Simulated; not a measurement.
**C, alloy series**

The reference is C in the diamond structure (space group Fd-3m, No. 227).

```
C
1.0
    0.00000     1.77690     1.77690
    1.77690     0.00000     1.77690
    1.77690     1.77690     0.00000
C
2
Cartesian
  1.77690   1.77690   1.77690
  2.66535   2.66535   2.66535
```

The other end (x = 1) is B in the diamond structure (space group Fd-3m, No. 227): 8.20 Å³/atom, gap zero. This form of boron is hypothetical, so a negative mixing energy here doesn't mean that the alloy is stable against real boron and carbon.

B replaces a fraction x of C; each row is one arrangement (x, atoms in the cell, starting space group or random), fully relaxed.

The values are results of DFT with PBEsol, PAW potentials and a 420 eV plane-wave cutoff, no spin-orbit coupling, not measurements.

Notes on the quantities. mixing energy: energy per atom relative to the linear mix of the two diamond-structure ends (to 0.01 eV only: unlike meshes); deviation of the volume from the linear: relative to the linear (Vegard-type) interpolation between the same ends.

```tsv
case	mixing energy	deviation of the volume from the linear
x(B) = 0.333, 6 atoms, P-3m1	-0.13 eV/atom	-4.4 %
x(B) = 0.375, 8 atoms, Cm	-0.12 eV/atom	-7.1 %
x(B) = 0.5, 4 atoms, R-3m	?	+8.1 %
x(B) = 0.5, 6 atoms, I-4m2	-0.19 eV/atom	-5.8 %
x(B) = 0.625, 8 atoms, Cm	-0.34 eV/atom	-11.6 %
x(B) = 0.667, 6 atoms, P-3m1	-0.05 eV/atom	-6.3 %
x(B) = 0.75, 8 atoms, P-4m2	?	-10.3 %
```

Question: Complete the table.

Answer: 
- x(B) = 0.5, 4 atoms, R-3m, mixing energy: -0.09 eV/atom
- x(B) = 0.75, 8 atoms, P-4m2, mixing energy: -0.29 eV/atom

The k-mesh was thinned below the usual density for a cell of low symmetry. Each row is one ordered arrangement in a small cell, not a random alloy, and in several rows relaxation takes the cell far from the diamond shape. No symmetry-breaking start was tried, so stability is untested. All rows were run without spin polarisation, also those with an odd electron count (B3C5, the 6-atom BC cell and B5C3).
